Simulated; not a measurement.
Interstitial H across 6 hosts. Calculation: PBE, PAW (plane waves to 420 eV). Charged cells are image-corrected; levels hold to tenths of an eV, spin–orbit coupling is left out, only levels at least 0.1 eV inside the gap count (those within 0.2 eV of an edge may still be shallow), and each defect is the lowest state found from one start.

```json
[
 {"host": "rock-salt CaO", "site at the start": "bound to O, open side", "sites, k-points": "64, 2×2×2 shifted", "gap (eV)": "3.66", "localised charge states": "+1, 0, −1", "levels above the VBM (eV)": "(+1/−1) 2.57"},
 {"host": "rock-salt MgO", "site at the start": "bound to O, open side", "sites, k-points": "64, 2×2×2 shifted", "gap (eV)": "4.46", "localised charge states": "+1, 0, −1", "levels above the VBM (eV)": "(+1/−1) 3.57"},
 {"host": "metastable zinc-blende GaN", "site at the start": "void with 4Ga nearest", "sites, k-points": "64, 2×2×2 shifted", "gap (eV)": "1.54", "localised charge states": "+1", "levels above the VBM (eV)": "none; +1 throughout"},
 {"host": "zinc-blende BAs", "site at the start": "void with 4As nearest", "sites, k-points": "64, 2×2×2 shifted", "gap (eV)": "1.20", "localised charge states": "+1, 0, −1", "levels above the VBM (eV)": "(+1/0) 0.35; (0/−1) 1.05"},
 {"host": "zinc-blende BP", "site at the start": "void with 4P nearest", "sites, k-points": "64, 2×2×2 shifted", "gap (eV)": "1.25", "localised charge states": "+1, 0", "levels above the VBM (eV)": "(+1/0) 0.56"},
 {"host": "beta Ga2O3", "site at the start": "bound to O(3,4-fold), open side", "sites, k-points": "120, 2×2×2 shifted", "gap (eV)": "2.01", "localised charge states": "+1", "levels above the VBM (eV)": "none; +1 throughout"}
]
```

The lowest level as a share of the gap: zinc-blende BAs: 0.35 / 1.20 = 0.29; zinc-blende BP: 0.56 / 1.25 = 0.45; rock-salt CaO: 2.57 / 3.66 = 0.70; rock-salt MgO: 3.57 / 4.46 = 0.80. No level in metastable zinc-blende GaN, beta Ga2O3.
